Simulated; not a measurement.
Na, alloy series

Start from Na in the bcc (W type) structure (space group Im-3m, No. 229).

```
Na
1.0
   -2.11099     2.11099     2.11099
    2.11099    -2.11099     2.11099
    2.11099     2.11099    -2.11099
Na
1
Direct
  0.00000   0.00000   0.00000
```

The other end (x = 1) is H in the bcc (W type) structure (space group Im-3m, No. 229): 2.93 Å³/atom, gap zero. This is a hypothetical metallic form of hydrogen, far higher in energy than H₂ molecules. The mixed cells are hypothetical too (real NaH has the rock salt structure). They start as orderings on the bcc lattice, but relaxation can leave it: x = 0.5 ends in flat NaH layers (I4_1/amd), and x = 0.75 in Im-3m, with Na and H together on a simple cubic lattice.

H replaces a fraction x of Na; each row is one arrangement (x, atoms in the cell, starting space group or random), fully relaxed.

The values are results of r2SCAN, PAW, 500 eV (spin-orbit coupling left out), not measurements.

Notes on the quantities. mixing energy: energy per atom relative to bcc Na and bcc H in proportion (to 0.01 eV only: unlike meshes or grids). As bcc H lies so high, a negative value doesn't show stability against Na and H₂.

```csv
change,volume per atom,mixing energy
base,37.63 Å³,–
"x(H) = 0.25, 4 atoms, P4/mmm",23.71 Å³,-0.32 eV/atom
"x(H) = 0.5, 4 atoms, Imma",16.79 Å³,-0.84 eV/atom
"x(H) = 0.75, 4 atoms, R-3m",…,…
```

### Question
Complete the table.

### Answer

- x(H) = 0.75, 4 atoms, R-3m, volume per atom: 8.28 Å³
- x(H) = 0.75, 4 atoms, R-3m, mixing energy: -0.22 eV/atom

Each x is one ordered arrangement in a small cell, and as the structure type changes along the series, the values don't describe a random bcc alloy. No symmetry-breaking start was tried, so stability is untested.
